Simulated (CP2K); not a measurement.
Worked example: self-consistent single point of ZnS (F-43m, 2 atoms in the cell) in CP2K.

Level of theory: PBEsol, GPW, DZVP-MOLOPT-SR-GTH basis, GTH-PBE potentials (GTH_POTENTIALS) in CP2K.

```
CELL_PARAMETERS angstrom
      3.76945     0.00000     0.00000
      1.88472     3.26444     0.00000
      1.88472     1.08814     3.07774
ATOMIC_POSITIONS crystal
  Zn 0.00000 0.00000 0.00000
  S  0.25000 0.25000 0.25000
```

Reference input (self-consistent single point, DFT PBE, GPW, DZVP-MOLOPT-SR-GTH basis, GTH-PBE potentials (GTH_POTENTIALS)): CUTOFF = 600 Ry; REL_CUTOFF = 60 Ry; SMEAR/METHOD = FERMI_DIRAC; ELECTRONIC_TEMPERATURE = 116.05 K; KPOINTS/SCHEME = MONKHORST-PACK 6 6 6; GAMMA_CENTERED = T; XC_FUNCTIONAL = PBE; Zn/BASIS_SET = DZVP-MOLOPT-SR-GTH-q12; Zn/POTENTIAL = GTH-PBE-q12; S/BASIS_SET = DZVP-MOLOPT-SR-GTH-q6; S/POTENTIAL = GTH-PBE-q6; METHOD = GPW. This run's input differs from it in these lines:

```diff
@@ -44,3 +44,6 @@
     &XC
-      &XC_FUNCTIONAL PBE
+      &XC_FUNCTIONAL
+        &PBE
+          PARAMETRIZATION PBESOL
+        &END PBE
       &END XC_FUNCTIONAL
```

Log, with long lists cut:

```
 SCF WAVEFUNCTION OPTIMIZATION

  Step     Update method      Time    Convergence         Total energy    Change
     1 NoMix/Diag. 0.20E+00      -     1.61638707       -70.7314187335 -7.07E+01
     2 Broy./Diag. 0.20E+00      -     0.02913728       -70.7990067045 -6.76E-02
     3 Broy./Diag. 0.20E+00      -     0.06748501       -70.6554140597  1.44E-01
     4 Broy./Diag. 0.20E+00      -     0.02315078       -70.5788600755  7.66E-02
     5 Broy./Diag. 0.20E+00      -     0.00623463       -70.6412422624 -6.24E-02
     6 Broy./Diag. 0.20E+00      -     0.00394877       -70.6516359591 -1.04E-02
   [... 2 lines left out ...]
     9 Broy./Diag. 0.20E+00      -     0.00018458       -70.6281629984 -6.30E-04
    10 Broy./Diag. 0.20E+00      -     0.00003375       -70.6294576187 -1.29E-03
    11 Broy./Diag. 0.20E+00      -     0.00001100       -70.6296524179 -1.95E-04
    12 Broy./Diag. 0.20E+00      -     0.00000076       -70.6295968284  5.56E-05
  *** SCF run converged in    12 steps ***

  Overlap energy of the core charge distribution:               0.00000000267154
  Self energy of the core charge distribution:               -103.82984772853666
  Core Hamiltonian energy:                                     30.81742802135116
  Hartree energy:                                              13.49155560679920
  Exchange-correlation energy:                                -11.10873273066784
  Electronic entropic energy:                                  -0.00000000000000
  Fermi energy:                                                 0.17673699153450

  Total energy:                                               -70.62959682838260
  Total energy (extrapolated to T->0):                        -70.62959682838260

                     Mulliken Population Analysis

   [... lines left out ...]

 STRESS| Analytical stress tensor [bar]
 STRESS|                        x                   y                   z
 STRESS|      x        1.90427890469E+04  -8.45656918926E-01  -5.97970462880E-01
 STRESS|      y       -8.45656918926E-01   1.90436320810E+04  -3.19604533676E-01
 STRESS|      z       -5.97970462880E-01  -3.19604533676E-01   1.90438285359E+04
 STRESS| 1/3 Trace                                             1.90434165546E+04
```

The run converged in 12 iterations. Against the reference run the pressure goes from 5.48 to 1.90 GPa and the gap on the mesh goes from 2.272 to 2.091 eV.

The starting cell comes from a database of computed structures (which also holds hypothetical and non-ambient phases and stackings), without a prior relaxation at this level. Its lattice was rescaled by a random factor within 2.5 % of one. Values carry the incompleteness of an atom-centred basis. The potentials were made for another functional than the one used.

Cost on one core of a shared machine: roughly 60 s.
